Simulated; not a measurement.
Band structure of the (101) slab of LaB6 (cut from a parent of space group no. 221; 14 atoms in the cell).

```xyz
14
Lattice="4.2037 0.0000 0.0000 0.0000 5.9449 0.0000 0.0000 0.0000 16.9914" Properties=species:S:1:pos:R:3 pbc="T T T"
La     0.0000     3.4185     8.0551
La     0.0000     0.4460    10.9914
B      2.1018     2.5264     6.0000
B      2.1018     1.3381     7.1738
B      3.3635     0.4460     8.0551
B      0.8402     0.4460     8.0551
B      2.1018     4.3106     6.0000
B      2.1018     5.4989     7.1738
B      2.1018     5.4989     8.9363
B      2.1018     4.3106    10.1101
B      3.3635     3.4185    10.9914
B      0.8402     3.4185    10.9914
B      2.1018     1.3381     8.9363
B      2.1018     2.5264    10.1101
```

Method: PBE, PAW files (plane waves).

Settings: kpoints.mp_grid.grid = 5 4 1; hamiltonian.xc = pbe; hamiltonian.pseudopotentials = {kind: paw} (the program's default PAW files); scf.occupations.method = cold; scf.occupations.width = 0.0073 Ry; kpoints.band_path.npoints = 6; efield.axis = 3; efield.dipole_correction = true.

The starting cell comes from a database of computed structures (which also holds hypothetical and non-ambient phases and stackings), without a prior relaxation at this level. The slab is cut from that crystal, and its faces are unrelaxed. Its lattice was rescaled in the plane by a random factor within 2.5 % of one. Spin polarisation is off, though cut faces can carry moments; the slab shows no gap.

Levels in eV from the Fermi level, bands 26 to 33:
```tsv
point	26	27	28	29	30	31	32	33
Γ	-2.07	-0.85	-0.62	0.46	0.51	0.65	0.71	0.91
X	-1.64	-1.38	-0.51	-0.01	0.18	0.65	1.03	1.16
S	-2.08	-1.33	-0.97	-0.11	0.51	0.96	1.14	1.14
Y	-2.00	-1.67	-0.59	-0.19	-0.17	0.01	0.69	1.11
```

Bands cross the Fermi level along this path, so the cell is metallic at this level.

Keys are those of the program.
